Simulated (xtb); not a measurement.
xtb 6.7.1, GFN1-xTB: Zr(Cl)(OMe)2(Cp) (C[O][Zr+]([Cl])[O]C.c1cc[cH-]c1), 22 atoms. The geometry is a generated start, not checked to be a minimum at this level.

```
Item                                                                                                            Value
------------------------  -------------------------------------------------------------------------------------------
method                                                                                                       GFN1-xTB
--acc                                                                                                     1 (default)
--etemp (K)                                                                                             300 (default)
detailed input (--input)  none: ANC optimiser, Lindh (1995) Hessian, microcycle=20, maxdispl=1.0, hlow=0.01 (default)
basis functions                                                                                                    78
valence electrons                                                                                                  62
```

```xyz
22

Zr     0.6340     0.2126     0.2364
Cl     2.0692     2.0132     0.4355
O      0.9083    -0.3196    -1.5397
C      1.0229     0.6339    -2.5542
H      1.0335     1.6641    -2.1428
H      1.9549     0.4739    -3.1181
H      0.1781     0.5375    -3.2569
O      1.4973    -1.0913     1.2664
C      1.3538    -2.4116     0.8463
H      1.5247    -2.5010    -0.2457
H      2.0841    -3.0476     1.3678
H      0.3399    -2.7869     1.0886
C     -1.7222    -0.4626     0.4123
C     -1.7055     0.6859    -0.4181
C     -1.2703     1.7825     0.3602
C     -1.0281     1.3165     1.6772
C     -1.3173    -0.0677     1.7124
H     -2.1101    -1.4370     0.1326
H     -2.0748     0.7319    -1.4387
H     -1.2387     2.8202     0.0420
H     -0.7942     1.9407     2.5344
H     -1.3392    -0.6877     2.6022
```

Charge 0 and multiplicity 1 are set for this test and not shown to be the ground state.

The structure is relaxed from this start with --opt LEVEL for the levels crude, sloppy, loose, lax, normal, tight, vtight, extreme, once each. Up to the end of the extreme run atoms move by at most 1.4 Å along an axis.

**Question.** Which level is enough to come within 1 meV of the tightest end point?

**Answer.** vtight: 123 cycles against 134, ending 0.029 meV above.

```
level    cycles  energy above the extreme run (meV)  gradient norm (eV/Å)
-------  ------  ----------------------------------  --------------------
crude        10                                  57                  0.35
sloppy       19                                  23                  0.19
loose        23                                  19                  0.13
lax          36                                 5.7                 0.068
normal       44                                 4.1                 0.038
tight        47                                 4.0                0.0079
vtight      123                               0.029                0.0076
extreme     134                                   —                0.0011
```
